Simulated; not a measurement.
A periodic model of liquid or glassy (it is in mid-quench) Sn₃₀O₆₀: The frame is taken from the quench, at a set temperature of 1667 K (mean kinetic temperature of the ramp that ends there 1682 K), run with the CHGNet potential and a short-range wall. O atoms were pushed apart under 1.9 Å during the dynamics, to hinder bonds among them. The volume is set by the preparation, not predicted. It is a model cell: composition and starting density were chosen by hand, and all elements were melted together. Levels lie close to the Fermi energy in this frame, and no moments were tried. The stretch lasted under a few ps.

```yaml
crystal:
  lattice:
    - [10.77765, 0.00000, 0.00000]
    - [0.00000, 10.77765, 0.00000]
    - [0.00000, 0.00000, 10.77765]
  atoms:
    - { symbol: Sn, position: [0.07571, 0.65217, 0.40901] }
    - { symbol: Sn, position: [0.38329, 0.19685, 0.11136] }
    - { symbol: Sn, position: [0.84120, 0.46769, 0.42154] }
    - { symbol: Sn, position: [0.79125, 0.69240, 0.88160] }
    - { symbol: Sn, position: [0.12453, 0.74025, 0.67689] }
    - { symbol: Sn, position: [0.26637, 0.68985, 0.18044] }
    - { symbol: Sn, position: [0.57157, 0.55227, 0.08443] }
    - { symbol: Sn, position: [0.51177, 0.33541, 0.86473] }
    - { symbol: Sn, position: [0.34145, 0.52561, 0.62344] }
    - { symbol: Sn, position: [0.55471, 0.81826, 0.61385] }
    - { symbol: Sn, position: [0.90936, 0.12544, 0.39080] }
    - { symbol: Sn, position: [0.29472, 0.38585, 0.32318] }
    - { symbol: Sn, position: [0.14590, 0.21949, 0.51285] }
    - { symbol: Sn, position: [0.06972, 0.28765, 0.12410] }
    - { symbol: Sn, position: [0.17172, 0.98769, 0.27610] }
    - { symbol: Sn, position: [0.17798, 0.93324, 0.97230] }
    - { symbol: Sn, position: [0.84092, 0.86191, 0.61391] }
    - { symbol: Sn, position: [0.60733, 0.36418, 0.46411] }
    - { symbol: Sn, position: [0.57461, 0.66337, 0.35378] }
    - { symbol: Sn, position: [0.84986, 0.32858, 0.92856] }
    - { symbol: Sn, position: [0.00423, 0.09022, 0.81538] }
    - { symbol: Sn, position: [0.67238, 0.24950, 0.17394] }
    - { symbol: Sn, position: [0.73011, 0.22287, 0.66977] }
    - { symbol: Sn, position: [0.53018, 0.91199, 0.03868] }
    - { symbol: Sn, position: [0.03197, 0.42497, 0.71357] }
    - { symbol: Sn, position: [0.41885, 0.06940, 0.47586] }
    - { symbol: Sn, position: [0.80178, 0.75387, 0.19099] }
    - { symbol: Sn, position: [0.36593, 0.08619, 0.77356] }
    - { symbol: Sn, position: [0.38032, 0.71029, 0.90044] }
    - { symbol: Sn, position: [0.86976, 0.00416, 0.10651] }
    - { symbol: O, position: [0.75178, 0.38981, 0.59173] }
    - { symbol: O, position: [0.72351, 0.89664, 0.05281] }
    - { symbol: O, position: [0.91766, 0.40391, 0.09573] }
    - { symbol: O, position: [0.90832, 0.46873, 0.82387] }
    - { symbol: O, position: [0.95705, 0.28261, 0.49374] }
    - { symbol: O, position: [0.77501, 0.10257, 0.26500] }
    - { symbol: O, position: [0.71122, 0.80930, 0.77010] }
    - { symbol: O, position: [0.10159, 0.03938, 0.46379] }
    - { symbol: O, position: [0.77010, 0.32350, 0.34267] }
    - { symbol: O, position: [0.14096, 0.81906, 0.12192] }
    - { symbol: O, position: [0.30387, 0.16586, 0.58620] }
    - { symbol: O, position: [0.99653, 0.76749, 0.51513] }
    - { symbol: O, position: [0.69018, 0.31583, 0.82659] }
    - { symbol: O, position: [0.34935, 0.96687, 0.33253] }
    - { symbol: O, position: [0.24698, 0.59779, 0.98492] }
    - { symbol: O, position: [0.02783, 0.09808, 0.20807] }
    - { symbol: O, position: [0.00281, 0.20032, 0.98113] }
    - { symbol: O, position: [0.00034, 0.52345, 0.54178] }
    - { symbol: O, position: [0.42725, 0.69471, 0.71722] }
    - { symbol: O, position: [0.87835, 0.88906, 0.25429] }
    - { symbol: O, position: [0.46987, 0.51183, 0.92963] }
    - { symbol: O, position: [0.13554, 0.25754, 0.30847] }
    - { symbol: O, position: [0.98193, 0.96086, 0.94891] }
    - { symbol: O, position: [0.70798, 0.81092, 0.51709] }
    - { symbol: O, position: [0.94635, 0.68393, 0.74918] }
    - { symbol: O, position: [0.22637, 0.81213, 0.81210] }
    - { symbol: O, position: [0.89537, 0.21595, 0.74498] }
    - { symbol: O, position: [0.43845, 0.58731, 0.23368] }
    - { symbol: O, position: [0.19222, 0.05892, 0.82786] }
    - { symbol: O, position: [0.24368, 0.05284, 0.09025] }
    - { symbol: O, position: [0.19694, 0.78758, 0.33129] }
    - { symbol: O, position: [0.48093, 0.40286, 0.68378] }
    - { symbol: O, position: [0.42689, 0.47659, 0.44407] }
    - { symbol: O, position: [0.76940, 0.07685, 0.56801] }
    - { symbol: O, position: [0.24192, 0.32976, 0.11254] }
    - { symbol: O, position: [0.76276, 0.18137, 0.03499] }
    - { symbol: O, position: [0.41096, 0.93945, 0.64388] }
    - { symbol: O, position: [0.61607, 0.79422, 0.25370] }
    - { symbol: O, position: [0.24633, 0.68390, 0.53779] }
    - { symbol: O, position: [0.18502, 0.53628, 0.29056] }
    - { symbol: O, position: [0.35429, 0.83133, 0.05709] }
    - { symbol: O, position: [0.11482, 0.25124, 0.71858] }
    - { symbol: O, position: [0.44764, 0.96064, 0.87674] }
    - { symbol: O, position: [0.89592, 0.64168, 0.33100] }
    - { symbol: O, position: [0.24606, 0.38535, 0.51303] }
    - { symbol: O, position: [0.47438, 0.73542, 0.47915] }
    - { symbol: O, position: [0.99773, 0.94020, 0.70147] }
    - { symbol: O, position: [0.70410, 0.55763, 0.20522] }
    - { symbol: O, position: [0.18428, 0.53216, 0.72318] }
    - { symbol: O, position: [0.50901, 0.07632, 0.11846] }
    - { symbol: O, position: [0.67805, 0.55291, 0.45639] }
    - { symbol: O, position: [0.55540, 0.17847, 0.77918] }
    - { symbol: O, position: [0.54163, 0.31498, 0.05633] }
    - { symbol: O, position: [0.91543, 0.76470, 0.02048] }
    - { symbol: O, position: [0.56284, 0.21058, 0.56600] }
    - { symbol: O, position: [0.34703, 0.20375, 0.32455] }
    - { symbol: O, position: [0.53170, 0.28449, 0.27896] }
    - { symbol: O, position: [0.72488, 0.53990, 0.95729] }
    - { symbol: O, position: [0.35043, 0.23283, 0.90191] }
    - { symbol: O, position: [0.57689, 0.72107, 0.98477] }
```

Computed with PBE, scalar-relativistic without spin-orbit coupling (plane waves to 420 eV, PAW). Sampling: the zone centre alone; Fermi-Dirac width 0.1 eV; no spin polarisation. One k-point is coarse where levels lie close to the Fermi energy, as here: forces can move by some tenths of an eV/Å on a denser mesh.

### Question
What static pressure (without the ions' kinetic part) does the frame have on this sampling and cutoff?

### Answer
2.90 GPa

### Question
Give the DFT forces beside those of the CHGNet potential, and the mean absolute difference of the components.

### Answer

```
atom     Fx     Fy     Fz  Fx CHGNet  Fy CHGNet  Fz CHGNet
----  -----  -----  -----  ---------  ---------  ---------
Sn1    1.88  -0.97  -1.07       1.81      -0.84      -0.89
Sn2   -2.65   1.04  -1.03      -2.39       1.07      -0.65
Sn3    3.71   2.54   1.66       4.03       2.32       1.48
Sn4    2.90  -0.52   1.33       2.40      -0.52       1.30
Sn5   -1.92  -0.55   0.28      -1.78      -0.55      -0.10
Sn6   -0.21  -1.04  -1.24      -0.10      -1.23      -1.46
Sn7   -0.59  -0.17  -2.61      -0.36      -0.55      -2.29
Sn8   -2.14   1.62  -0.79      -2.07       1.45      -0.45
Sn9    1.46  -0.56  -1.35       1.35      -0.21      -1.10
Sn10  -2.07  -0.89   3.33      -1.67      -0.53       3.05
Sn11  -0.64   0.14   1.09      -0.32       0.30       1.37
Sn12  -0.19   0.59   1.44      -0.32       0.24       0.96
Sn13  -1.00   2.13   1.02      -0.91       1.64       0.71
Sn14  -1.55   0.34   1.81      -1.44       0.35       1.90
Sn15   0.96  -1.52   0.05       0.85      -1.28       0.11
Sn16  -0.17  -2.67  -0.63       0.06      -2.26      -0.65
Sn17   4.51   0.75   2.75       4.45       1.11       2.98
Sn18  -3.98   0.44  -0.28      -4.02      -0.06      -0.14
Sn19  -1.24  -3.13   0.81      -0.92      -3.06       0.67
Sn20  -0.44   0.49   1.44      -0.58       0.45       1.64
Sn21   1.91   0.68  -1.18       1.54       0.29      -0.94
Sn22   1.14  -1.24   1.76       0.90      -0.83       1.40
Sn23  -2.17  -0.85   0.24      -2.29      -1.25      -0.02
Sn24   1.24  -0.29   0.13       1.22      -0.54       0.09
Sn25   2.68  -0.55  -2.98       2.56      -0.80      -3.03
Sn26   0.02   0.45  -0.66       0.00       0.50      -0.48
Sn27  -1.88  -5.04  -2.21      -1.99      -4.94      -2.22
Sn28   1.72   1.88  -0.62       1.64       1.44      -0.50
Sn29  -0.22  -1.63  -0.96      -0.46      -1.68      -0.83
Sn30  -0.04   1.49  -0.33      -0.07       1.67      -0.30
O31    0.05  -0.09  -1.06       0.11       0.28      -1.14
O32   -0.72   0.85  -0.25      -0.89       0.69      -0.29
O33    0.83  -1.07   0.29       0.80      -1.19       0.05
O34   -0.96   0.19   1.44      -1.21       0.51       1.53
O35    0.57  -1.40  -0.87       0.45      -1.26      -0.75
O36   -0.12  -0.06  -0.55      -0.43      -0.12      -0.68
O37   -0.68   1.36  -2.28      -0.45       1.39      -2.17
O38   -1.36   0.34  -1.58      -1.10       0.53      -1.53
O39   -0.97  -0.52  -0.80      -1.00      -0.50      -0.53
O40   -1.55   1.60  -0.87      -1.05       1.52      -0.63
O41    1.70  -1.82   1.28       1.82      -1.70       1.12
O42   -0.83   3.02   2.83      -0.86       2.98       2.83
O43    2.92   2.06   1.59       2.79       1.80       1.45
O44    0.56   0.22   0.82       0.62       0.33       0.80
O45    1.04   1.54   1.71       1.18       1.85       1.78
O46   -1.98  -1.03   0.00      -2.08      -0.74      -0.04
O47   -0.48   0.14  -2.27      -0.36      -0.12      -2.10
O48   -1.12  -1.06  -1.03      -0.85      -1.04      -0.94
O49    0.77  -0.56   0.37       0.92      -0.92       0.48
O50    3.07   3.68   2.10       2.90       3.33       2.10
O51   -0.33   0.22   0.33      -0.54       0.01       0.22
O52   -0.43   1.42   1.04      -0.72       1.44       1.13
O53    0.11   0.61   0.87       0.33       0.71       0.54
O54   -0.97  -0.37  -2.03      -1.08      -0.59      -2.27
O55   -0.43   1.16  -0.33      -0.28       1.27      -0.23
O56    0.15   0.28   1.63      -0.11       0.15       1.53
O57   -0.70   0.34   1.70      -0.36       0.73       1.63
O58   -0.32   0.45  -1.62      -0.36       0.46      -1.62
O59   -0.82  -1.04   0.71      -0.86      -0.96       0.80
O60    0.27   1.60   2.03       0.28       1.47       1.79
O61   -0.63  -0.16   0.36      -0.74      -0.42       0.15
O62   -1.15   1.31   0.19      -0.91       1.50       0.06
O63    2.31  -0.21  -0.52       2.17      -0.22      -0.29
O64    1.71  -2.46  -1.58       2.11      -2.34      -1.58
O65    2.91   1.01   0.22       2.38       0.92       0.05
O66    1.30  -0.80  -1.07       1.40      -0.75      -1.03
O67    0.96   1.52  -2.04       0.62       1.74      -2.09
O68    1.81   2.70  -2.63       1.51       2.80      -2.64
O69   -1.50  -0.82   0.68      -1.58      -0.87       0.76
O70   -0.47   1.04  -0.75      -0.52       1.07      -0.62
O71    1.27  -0.86  -0.05       0.97      -0.70       0.15
O72   -0.20   0.84  -1.24      -0.32       0.97      -1.03
O73    0.59  -1.70   1.25       0.60      -1.27       1.14
O74    0.60  -1.44  -0.03       0.48      -1.25      -0.32
O75   -1.93  -0.63  -0.43      -1.81      -0.47      -0.39
O76   -1.18   0.21   0.06      -1.30       0.12       0.02
O77   -1.02  -0.41  -1.03      -0.99      -0.61      -1.05
O78    0.07   0.66   1.01       0.05       0.97       1.30
O79   -0.47   0.85   1.03      -0.31       0.62       0.80
O80    2.37  -1.14   0.66       2.21      -1.21       0.65
O81   -0.39  -0.73   0.31      -0.28      -0.72       0.40
O82   -1.59  -3.71  -0.94      -1.53      -3.32      -0.57
O83   -0.51   1.28  -0.67      -0.54       1.19      -0.85
O84   -2.48  -1.99   0.73      -2.08      -2.32       0.69
O85   -0.64  -0.55  -2.66      -0.82      -0.35      -2.95
O86    0.15  -0.57  -0.17       0.43      -0.85       0.12
O87    0.61   1.30   2.11       0.79       1.02       2.16
O88    0.15  -0.94   0.02       0.26      -0.82      -0.11
O89    0.72  -0.05   0.83       0.67       0.03       0.58
O90   -1.72   1.39  -0.03      -1.64       1.54       0.00
```
(forces in eV/Å)
Mean absolute difference 0.170 eV/Å against an r.m.s. DFT component of 1.44 eV/Å.
